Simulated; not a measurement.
**Worked sum: formation energy of RhSi (P2₁3) from the elements**

This concerns the formation energy of RhSi (P2₁3) from the elements. Reaction: Si (diamond) + Rh (fcc) → RhSi (P2₁3). Negative: the products are lower in energy. The value is per atom of the solid.

RhSi (P2₁3), 8 atoms in the cell; this is a cell whose start was taken from, or built on, an entry of a structure database, and that this text hasn't matched to a measured one; spin state with PBE: run without spin. Conventional cell: a = b = c = 4.7183 Å, α = β = γ = 90.00°.

Method: PAW, neutral cells at 0 K with nuclei at rest, on structures from PBE. The program runs with its PAW set soft_1. Other levels take these structures. The lattices are those relaxed with PBE, so at other levels the solids can be strained, which adds to the spread. A dispersion term (D3(BJ), or D4 for r2SCAN) was computed beside these levels and is taken off wherever the name lacks it. Space groups of crystals are read within 0.01 Å.

Total energies of the cells in eV, at zero smearing width. They compare only within one column; the weights balance every element.

```json
[
 {"cell": "RhSi (P2₁3)", "atoms": "8", "weight": "+1", "PBE": "-28161.29723", "RPBE": "-28203.36869"},
 {"cell": "Si (diamond)", "atoms": "2", "weight": "−2", "PBE": "-1271.62301", "RPBE": "-1277.80685"},
 {"cell": "Rh (fcc)", "atoms": "1", "weight": "−4", "PBE": "-6402.93584", "RPBE": "-6410.41713"}
]
```

PBE: (-28161.29723) − 2 × (-1271.62301) − 4 × (-6402.93584) = -6.308 eV; dividing by 8 atoms gives -0.79 eV/atom.

RPBE: (-28203.36869) − 2 × (-1277.80685) − 4 × (-6410.41713) = -6.086 eV; dividing by 8 atoms gives -0.76 eV/atom.

What follows from the PBE value: A formula unit of RhSi has 2 atoms, so it forms with -0.7885 × 2 = -1.577 eV, or -152.2 kJ/mol at 96.485 kJ/mol per eV.
